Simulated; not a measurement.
## epsilon TaN: the defect Ru on the Ta site (Ru_Ta)

Computed with PBE, PAW (plane waves to 420 eV). A supercell of 72 sites (2×2×3 repeats of a cell of 6 atoms) was used; the energies come from a 4×4×4 Γ-centred sampling of its zone. The relaxation kept the symmetry of the starting site. Site at the start: the Ta(2) site. A cell of this size leaves errors of a few tenths of an eV.  Spin–orbit coupling is left out, which matters for these heavy elements. Each state is the lowest found from its start.

Formation energies E_f are those of the neutral cell. Chemical conditions: Ta-richest allowed (Δμ(Ta) = -0.41 eV, Δμ(Ru) = -0.20 eV, bounded by Ta2N (P-31m), TaRu (P4/mmm); only phases computed here count, gases as isolated molecules at 0 K). Reference phases: Ru: hcp Ru, Ta: bcc Ta.

```csv
charge,moment (μB),largest move off a lattice site (Å),"E_f, Ta-richest allowed (eV)"
0†,3.3,0.09,5.03
```

† Both starts ended in this state. The host is a metal in PBE, so the moment needn't be a whole number, and there is no gap in which the defect could have charge-transition levels. No start without a moment was run.

Starting moments that weren't kept: charge 0 began with 5 μB and ended with 3.3; charge 0 began with 1 μB and ended with 3.3.

Flagged in the runs: a host that isn't quite at rest in this cell.

All states together cost about 3 core-hours (a rough figure).
